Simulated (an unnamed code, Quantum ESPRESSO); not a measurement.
A Quantum ESPRESSO input for a self-consistent single point of CaMg6Sn (Amm2, 8 atoms in the cell) (DFT, PBEsol, plane waves, SSSP 1.1.2 efficiency (PBE) pseudopotentials):

```fortran
&CONTROL
 calculation = 'scf'
 outdir = './tmp'
 pseudo_dir = './'
 tprnfor = .true.
 tstress = .true.
/
&SYSTEM
 ibrav = 0
 nat = 8
 ntyp = 3
 ecutwfc = 40
 ecutrho = 320
 occupations = 'smearing'
 smearing = 'fermi-dirac'
 degauss = 0.0073499
 input_dft = 'pbesol'
/
&ELECTRONS
 conv_thr = 1.0e-11
/
ATOMIC_SPECIES
Ca    40.0780  Ca_pbe_v1.uspp.F.UPF
Mg    24.3050  Mg.pbe-n-kjpaw_psl.0.3.0.UPF
Sn   118.7100  Sn_pbe_v1.uspp.F.UPF
CELL_PARAMETERS {angstrom}
   5.2073600000     0.0000000000     0.0000000000
   0.0000000000     3.2032400000     5.9207900000
   0.0000000000    -3.2032400000     5.9207900000
ATOMIC_POSITIONS {angstrom}
Ca    2.6036800000    0.0000000000    2.0065557310
Mg    2.6036800000    1.5955338440    4.9425570762
Mg    2.6036800000   -1.5955338440    4.9425570762
Mg    0.0000000000    1.5849631520    6.8544985830
Mg    0.0000000000   -1.5849631520    6.8544985830
Mg    0.0000000000    0.0000000000    3.9952306762
Mg    0.0000000000    0.0000000000    9.8922191004
Sn    2.6036800000    0.0000000000    7.8780847582
K_POINTS {automatic}
4 3 3  0 0 0
```

Give the unnamed-code input for the same structure, mesh, smearing and functional.

This is the input that was run; spellings and numerical settings could be chosen otherwise.

Unnamed-code input:
```yaml
crystal:
  lattice:
    - [5.20736000, 0.00000000, 0.00000000]
    - [0.00000000, 3.20324000, 5.92079000]
    - [0.00000000, -3.20324000, 5.92079000]
  atoms:
    - { symbol: Ca, position: [0.50000000, 0.16945000, 0.16945000] }
    - { symbol: Mg, position: [0.50000000, 0.66644000, 0.16834000] }
    - { symbol: Mg, position: [0.50000000, 0.16834000, 0.66644000] }
    - { symbol: Mg, position: [0.00000000, 0.82625000, 0.33145000] }
    - { symbol: Mg, position: [0.00000000, 0.33145000, 0.82625000] }
    - { symbol: Mg, position: [0.00000000, 0.33739000, 0.33739000] }
    - { symbol: Mg, position: [0.00000000, 0.83538000, 0.83538000] }
    - { symbol: Sn, position: [0.50000000, 0.66529000, 0.66529000] }
kpoints:
  mp_grid:
    grid: [4, 3, 3]
hamiltonian:
  xc: pbesol
  pseudopotentials:
    paw: { folder: ./paw }
    kind: paw
scf:
  occupations:
    method: fermi_dirac
    width: 0.1 eV
output:
  forces: true
  eigenvalues: true
  stress: true
```

Basis, cutoffs, solver keys and any potentials are the target program's own. This input uses DFT, PBEsol, plane waves, PAW files made with PBE.

The starting cell comes from a database of computed structures (which also holds hypothetical and non-ambient phases and stackings), without a prior relaxation at this level.
